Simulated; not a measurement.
The parent structure is AlAs in the zinc blende structure (space group F-43m, No. 216; a = 5.674 Å). Axes: x, y, z lie along the cube axes.

Modification: strain tensor (xx, yy, zz, yz, xz, xy) = (−0.01, +1.53, −0.81, +0.09, −1.30, +1.26) %, atoms relaxed at fixed cell.

Levels (PAW, earlier PAW set): PBEsol (420 eV, no spin-orbit coupling); r2SCAN (500 eV, scalar-relativistic without spin-orbit coupling); HSE06 (420 eV, scalar-relativistic without spin-orbit coupling); PBEsol+SOC (420 eV, noncollinear with spin-orbit coupling); HSE06+SOC (420 eV, spin-orbit coupling included).

At the geometry relaxed with PBEsol, these levels gave the following band gaps, in shuffled order: (a) 1.55 eV, (b) 1.10 eV, (c) 1.78 eV, (d) 1.83 eV, (e) 1.05 eV.

Task: Match each gap to its level.

Result: (a) r2SCAN; (b) PBEsol; (c) HSE06+SOC; (d) HSE06; (e) PBEsol+SOC.

Single points use the geometry relaxed with PBEsol. HSE06 was sampled on its mesh, a few special points and the semilocal edge points, so its gap is an upper bound. The spin-orbit shifts are approximate. No phonon test of stability was made.
